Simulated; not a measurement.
Input:

End structure of the clean, unreconstructed (0001) surface of hcp Zr in a 2x2 cell:

```xyz
16
Lattice="6.4650 0.0000 0.0000 -3.2325 5.5988 0.0000 0.0000 0.0000 27.0000" Properties=species:S:1:pos:R:3 pbc="T T T"
Zr     1.6162     0.9331     9.7249
Zr     0.0000     3.7326     9.7249
Zr     4.8487     0.9331     9.7249
Zr     3.2325     3.7326     9.7249
Zr     0.0000     1.8663    12.1570
Zr    -1.6162     4.6657    12.1570
Zr     3.2325     1.8663    12.1570
Zr     1.6162     4.6657    12.1570
Zr     1.6162     0.9331    14.8430
Zr     0.0000     3.7326    14.8430
Zr     4.8487     0.9331    14.8430
Zr     3.2325     3.7326    14.8430
Zr     0.0000     1.8663    17.2751
Zr    -1.6162     4.6657    17.2751
Zr     3.2325     1.8663    17.2751
Zr     1.6162     4.6657    17.2751
```

Set-up: 16 atoms, 7.6 Å thick at the start (thin: gaps and levels are the slab's own); mesh 5x5x1; 0.1 eV smearing; dipole correction on; 8 atoms held, the rest relaxed; symmetry of the start imposed; no spin, no spin-orbit, no U.

Question: What is the computed work function of the top face (PBE)?

Answer: 4.16 eV
